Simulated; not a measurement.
Take Ir in the fcc (Cu type) structure (space group Fm-3m, No. 225; a = 3.871 Å; relaxed with 0.1 eV smearing) as the base. Axes: x, y, z lie along the cube axes.

Calculations: DFT with PBE, PAW potentials and a 420 eV plane-wave cutoff, no spin-orbit coupling, earlier PAW set.

Perturbation: tensor shear ε_yz = −0.94 % (engineering shear γ = -0.0188), atoms relaxed at fixed cell.

Question: What does the calculation give for the stress after the change?

Answer: The stress (xx, yy, zz, yz, xz, xy; compression positive) amounts to (0.0, 0.3, 0.3, 4.8, 0.0, 0.0) GPa.

Question: What does the calculation give for the energy relative to the base after the change?

Answer: The energy grows by 4.1 meV/atom.

The cells carry an imposed strain or load. Whether these cells are dynamically stable was not tested. All final runs are without spin polarisation.
